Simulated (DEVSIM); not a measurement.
Device: TiN/SiO2/p-InP capacitor, at 300 K.

```csv
layer (left to right),material,thickness (nm),Na (cm⁻³)
1,SiO2,15.0,-
2,InP,7700,6.5e15
```

Metal gate on the left, work function 4.7 eV. Fixed charge at the semiconductor interface 0 cm⁻² (in units of +e); interface traps 4.5e12 cm⁻² eV⁻¹, uniform in energy, neutral level at 0.5 of the gap above the valence band.

The device is made up for the run: typed textbook-type constants, with dimensions and the other settings drawn at random. Values at 300 K.

| parameter | SiO2 | InP |
|---|---|---|
| gap (eV) | 9 | 1.344 |
| affinity (eV) | 0.9 | 4.38 |
| permittivity | 3.9 | 12.5 |
| Nc (cm⁻³) | - | 5.7e17 |
| Nv (cm⁻³) | - | 1.1e19 |

DEVSIM, 1D Poisson equation in equilibrium, Boltzmann statistics, complete ionisation; no quantum confinement or tunnelling. Metal contacts follow the ideal Schottky-Mott rule: no Fermi-level pinning, no interface dipoles.

The gate work function was swept, all else fixed.

```
gate work function (eV)  flat-band voltage (V)
-----------------------  ---------------------
4.4                                      -2.63
4.55                                     -2.48
4.7                                      -2.33
4.85                                     -2.18
5                                        -2.03
```

From the first row to the last the flat-band voltage goes from -2.63 to -2.03.
